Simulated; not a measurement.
Data:

```xyz
9
Lattice="4.5405 0.0000 0.0000 2.2702 3.9322 0.0000 0.0000 0.0000 24.2682" Properties=species:S:1:pos:R:3 pbc="T T T"
Mg     3.4053     0.6554     7.6879
Ge     1.1351    -0.6554     8.3448
Mg     5.6756     1.9661     9.3758
Mg     5.6756    -0.6554    11.1859
Ge     3.4053    -1.9661    12.1341
Mg     7.9458     0.6554    13.0822
Mg     7.9458    -1.9661    14.8924
Ge     5.6756    -3.2768    15.9234
Mg    10.2160    -0.6554    16.5803
```

No spin polarisation.

The values are results of PBE, no spin-orbit coupling, not measurements. Γ-centred 8×8×1 mesh, Fermi–Dirac width 0.05 eV. The cell is a slab with vacuum along z.

Predict the layer's space group, valence-band top at Γ, gap character and band gap.


- Layer's space group (with vacuum) = P-3m1 (No. 164)
- Valence-band top at Γ (three highest levels, from the VBM) = 0.00, 0.00, -0.27 eV
- Gap character = indirect, Γ → M
- Band gap = 0.53 eV

Stability against distortions was not tested. The cell was made from Mg2Ge in the anti-fluorite structure (space group Fm-3m, No. 225) by this change: a free-standing slab of 3 layers (9 atoms, 3 a layer) is cut normal to [111], with 15 Å of vacuum and the in-plane cell held at bulk.
